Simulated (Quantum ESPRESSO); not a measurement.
Output of a Quantum ESPRESSO run (abridged):

```
     Message from routine setup:
     using ibrav=0 with symmetry is DISCOURAGED, use correct ibrav instead
     G-vector sticks info
     --------------------
     sticks:   dense  smooth     PW     G-vecs:    dense   smooth      PW
     Sum        2115    1691    479                90607    64993    9647

     bravais-lattice index     =            0
     lattice parameter (alat)  =       7.8226  a.u.
     unit-cell volume          =    1357.4454 (a.u.)^3
     number of atoms/cell      =            8
     number of atomic types    =            3
     number of electrons       =        96.00
     number of Kohn-Sham states=           58
     kinetic-energy cutoff     =      50.0000  Ry
     charge density cutoff     =     250.0000  Ry
     scf convergence threshold =      1.0E-11
     mixing beta               =       0.7000
     number of iterations used =            8  plain     mixing
     Exchange-correlation= SLA  PW   PSX  PSC
                           (   1   4  10   8   0   0   0)

     crystal axes: (cart. coord. in units of alat)
               a(1) = (   1.000000   0.000000   0.000000 )
               a(2) = (   0.000000   1.000968   1.416499 )
               a(3) = (   0.000000  -1.000968   1.416499 )

     reciprocal axes: (cart. coord. in units 2 pi/alat)
               b(1) = (  1.000000  0.000000 -0.000000 )
               b(2) = ( -0.000000  0.499517  0.352983 )
               b(3) = (  0.000000 -0.499517  0.352983 )

     ./zn_pbesol_v1.uspp.F.UPF
     Pseudo is Ultrasoft, Zval = 20.0
     Using radial grid of  943 points,  6 beta functions with:
     Q(r) pseudized with  8 coefficients,  rinner =    1.100   1.100   1.100
                                                       1.100   1.100

     ./cd_pbesol_v1.uspp.F.UPF
     Pseudo is Ultrasoft + core correction, Zval = 12.0
     Using radial grid of  889 points,  6 beta functions with:
     Q(r) pseudized with  6 coefficients,  rinner =    1.000   1.000   1.000
                                                       1.000   1.000

     ./se_pbesol_v1.uspp.F.UPF
     Pseudo is Ultrasoft + core correction, Zval =  6.0
     Using radial grid of  877 points,  6 beta functions with:
     Q(r) pseudized with  8 coefficients,  rinner =    1.300   1.300   1.300
                                                       1.300   1.300

     atomic species   valence    mass     pseudopotential
     Zn               20.00    65.38000     Zn( 1.00)
     Cd               12.00   112.41400     Cd( 1.00)
     Se                6.00    78.97100     Se( 1.00)

      4 Sym. Ops. (no inversion) found

   Cartesian axes

     site n.     atom                  positions (alat units)
         1        Zn     tau(   1) = (   0.0000000   0.0000000   2.8324888  )
         2        Zn     tau(   2) = (   0.5000000   0.4989222   2.1243808  )
         3        Zn     tau(   3) = (   0.5000000  -0.4989222   2.1243808  )
         4        Cd     tau(   4) = (   0.0000000   0.0000000   1.4197290  )
         5        Se     tau(   5) = (   0.5000000   0.0000000   1.0290585  )
         6        Se     tau(   6) = (   0.0000000  -0.5221447   1.7866023  )
         7        Se     tau(   7) = (   0.0000000   0.5221447   1.7866023  )
         8        Se     tau(   8) = (   0.5000000   0.0000000   2.4782223  )

     number of k points=    12  Gaussian smearing, width (Ry)=  0.0015
                       cart. coord. in units 2pi/alat
        k(    1) = (   0.0000000   0.0000000   0.0000000), wk =   0.0444444
        k(    2) = (   0.0000000  -0.1665056   0.1176610), wk =   0.1777778
        k(    3) = (   0.0000000   0.0000000   0.2353219), wk =   0.0888889
   [... 9 lines left out ...]

     Dense  grid:    90607 G-vectors     FFT dimensions: (  40,  72,  72)

     Smooth grid:    64993 G-vectors     FFT dimensions: (  36,  64,  64)

     Initial potential from superposition of free atoms

     starting charge      95.4993, renormalised to      96.0000

     negative rho (up, down):  2.052E-02 0.000E+00

     Self-consistent Calculation

     iteration #  1     ecut=    50.00 Ry     beta= 0.70
     Davidson diagonalization with overlap
     ethr =  1.00E-02,  avg # of iterations =  4.2

     negative rho (up, down):  2.123E-02 0.000E+00

     total energy              =   -1671.10235595 Ry
     estimated scf accuracy    <       1.14137052 Ry

     iteration #  2     ecut=    50.00 Ry     beta= 0.70
     Davidson diagonalization with overlap
     ethr =  1.19E-03,  avg # of iterations =  4.4

     negative rho (up, down):  2.093E-02 0.000E+00

     total energy              =   -1671.42078480 Ry
     estimated scf accuracy    <       2.08640436 Ry

     iteration #  3     ecut=    50.00 Ry     beta= 0.70
     Davidson diagonalization with overlap
     ethr =  1.19E-03,  avg # of iterations =  2.0

     negative rho (up, down):  2.105E-02 0.000E+00

     total energy              =   -1671.77683501 Ry
     estimated scf accuracy    <       0.01916008 Ry

   [... 9 blocks of this kind left out ...]

     iteration # 13     ecut=    50.00 Ry     beta= 0.70
     Davidson diagonalization with overlap
     ethr =  1.00E-13,  avg # of iterations =  2.4

     negative rho (up, down):  2.111E-02 0.000E+00

     total energy              =   -1671.78535720 Ry
     estimated scf accuracy    <          1.1E-11 Ry

     iteration # 14     ecut=    50.00 Ry     beta= 0.70
     Davidson diagonalization with overlap
     ethr =  1.00E-13,  avg # of iterations =  1.0

     negative rho (up, down):  2.111E-02 0.000E+00

     End of self-consistent calculation

          k = 0.0000 0.0000 0.0000 (  8201 PWs)   bands (ev):

  -119.4464-119.4157-119.4156 -73.7794 -73.7776 -73.7713 -73.7507 -73.7505
   -73.7424 -73.7423 -73.7423 -73.7422  -7.4634  -6.8586  -6.8097  -6.6250
    -2.2901  -2.1906  -2.1430  -2.0705  -2.0423  -0.9785  -0.9649  -0.9631
    -0.9041  -0.8810  -0.8647  -0.8267  -0.7073  -0.6967  -0.6862  -0.6861
    -0.6580  -0.6361  -0.6285  -0.5658   0.5383   0.6017   1.0116   3.3928
     3.4094   4.4791   4.5597   4.6048   4.6991   5.3783   5.3886   5.4475
     6.1416   7.6730   7.7290   8.4139   8.8066  11.1128  11.1144  11.1297
    11.5912  11.8161

          k = 0.0000-0.1665 0.1177 (  8102 PWs)   bands (ev):

  -119.4464-119.4156-119.4156 -73.7793 -73.7776 -73.7713 -73.7505 -73.7505
   -73.7423 -73.7422 -73.7422 -73.7421  -7.3286  -7.0077  -6.7808  -6.6734
    -2.2887  -2.2205  -2.1634  -2.0733  -2.0413  -0.9638  -0.9619  -0.9516
    -0.9124  -0.9006  -0.8594  -0.8448  -0.8055  -0.7295  -0.7008  -0.6971
    -0.6854  -0.6669  -0.6402  -0.5841   0.8499   1.1509   1.6139   3.0522
     3.4848   3.6443   3.7394   4.2310   4.7424   4.7642   5.1904   5.2450
     7.4216   7.8429   8.6516   8.9447   9.7838  10.9263  11.0386  11.4416
    11.4505  11.8905

   [... 10 blocks of this kind left out ...]

     the Fermi energy is     5.8695 ev

!    total energy              =   -1671.78535720 Ry
     estimated scf accuracy    <          1.0E-12 Ry
     smearing contrib. (-TS)   =      -0.00000000 Ry
     internal energy E=F+TS    =   -1671.78535720 Ry

     The total energy is F=E-TS. E is the sum of the following terms:
     one-electron contribution =   -1509.98779246 Ry
     hartree contribution      =     784.41440989 Ry
     xc contribution           =    -281.80788785 Ry
     ewald contribution        =    -664.40408677 Ry

     convergence has been achieved in  14 iterations

     negative rho (up, down):  2.111E-02 0.000E+00

     Forces acting on atoms (cartesian axes, Ry/au):

     atom    1 type  1   force =     0.00000000    0.00000000    0.00019850
     atom    2 type  1   force =     0.00000000   -0.00012646    0.00015947
     atom    3 type  1   force =     0.00000000    0.00012646    0.00015947
     atom    4 type  2   force =     0.00000000    0.00000000    0.00055421
     atom    5 type  3   force =     0.00000000    0.00000000   -0.00009631
     atom    6 type  3   force =     0.00000000   -0.00003701   -0.00036133
     atom    7 type  3   force =     0.00000000    0.00003701   -0.00036133
     atom    8 type  3   force =     0.00000000    0.00000000   -0.00025266

     Total force =     0.000875     Total SCF correction =     0.000004

     negative rho (up, down):  2.111E-02 0.000E+00
          total   stress  (Ry/bohr**3)                   (kbar)     P=      -32.41
  -0.00021958   0.00000000   0.00000000          -32.30        0.00        0.00
   0.00000000  -0.00022115   0.00000000            0.00      -32.53        0.00
   0.00000000   0.00000000  -0.00022033            0.00        0.00      -32.41

   JOB DONE.
```

Write an input that gives this output.

Other spellings and defaults could give the same log, and not every line can be read from it. The input that was run (DFT, PBEsol, plane waves, GBRV 1.5 ultrasoft (PBESOL) pseudopotentials):

```fortran
&CONTROL
  calculation = 'scf'
  prefix = 'Zn3CdSe4'
  outdir = './out'
  pseudo_dir = './'
  tprnfor = .true.
  tstress = .true.
/
&SYSTEM
  ibrav = 0
  celldm(1) = 7.82261578
  nat = 8
  ntyp = 3
  ecutwfc = 50
  ecutrho = 250
  occupations = 'smearing'
  smearing = 'gaussian'
  degauss = 0.00147
/
&ELECTRONS
  conv_thr = 1.0e-11
/
ATOMIC_SPECIES
Zn    65.3800  zn_pbesol_v1.uspp.F.UPF
Cd   112.4140  cd_pbesol_v1.uspp.F.UPF
Se    78.9710  se_pbesol_v1.uspp.F.UPF
ATOMIC_POSITIONS {crystal}
Zn    0.00000000    0.99982000    0.99982000
Zn    0.50000000    0.99909000    0.50065000
Zn    0.50000000    0.50065000    0.99909000
Cd    0.00000000    0.50114000    0.50114000
Se    0.50000000    0.36324000    0.36324000
Se    0.00000000    0.36982000    0.89146000
Se    0.00000000    0.89146000    0.36982000
Se    0.50000000    0.87477000    0.87477000
K_POINTS {automatic}
5 3 3  0 0 0
CELL_PARAMETERS {alat}
   1.00000000     0.00000000     0.00000000
   0.00000000     1.00096750     1.41649938
   0.00000000    -1.00096750     1.41649938
```

The starting cell comes from a database of computed structures (which also holds hypothetical and non-ambient phases and stackings), without a prior relaxation at this level. With a pressure of about -3 GPa the cell is away from its equilibrium volume at this level.
